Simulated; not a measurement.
Step by step: formation energy of O_i in Al (fcc, Fm-3m)

Subject: the formation energy of O_i in Al (fcc, Fm-3m). Reaction: 64 Al (fcc) + 1/2 O2 (gas) → cell A.

A: a supercell of 64 sites of Al (fcc, Fm-3m) with O off the lattice sites (6 Al at 2.11 Å); spin state with PBE: run without spin.

The program with PAW potentials; structures come from PBE relaxations, nuclei static, no net charge. The program runs with its default PAW set. Other levels take these structures. The lattices are those relaxed with PBE, so at other levels the solids can be strained, which adds to the spread. Larger cells are relaxed from a start prepared with the learned potential CHGNet, on a coarser mesh till forces fall under 0.03 eV/Å, which some starts already meet. A D4 dispersion term was computed beside r2SCAN and is taken off here; PBEsol was run without one. Mesh and cell size may move defect energies by 0.1 eV or more. Cell A has symmetry Fm-3m within 0.02 Å and got no random move, so less symmetric positions, which may lie lower, weren't tried.

Total energies of the cells in eV, at zero smearing width. They compare only within one column; the weights balance every element.

| cell | atoms | weight | r2SCAN | PBEsol |
|---|---|---|---|---|
| A: Al:O_i | 65 | +1 | -35154.11986 | -34131.66825 |
| Al (fcc) | 64 | −1 | -34586.24625 | -33571.31442 |
| O2 (gas) | 2 | −1/2 | -1131.96020 | -1116.56354 |

r2SCAN: (-35154.11986) − (-34586.24625) − 1/2 × (-1131.96020) = -1.894 eV.

PBEsol: (-34131.66825) − (-33571.31442) − 1/2 × (-1116.56354) = -2.072 eV.
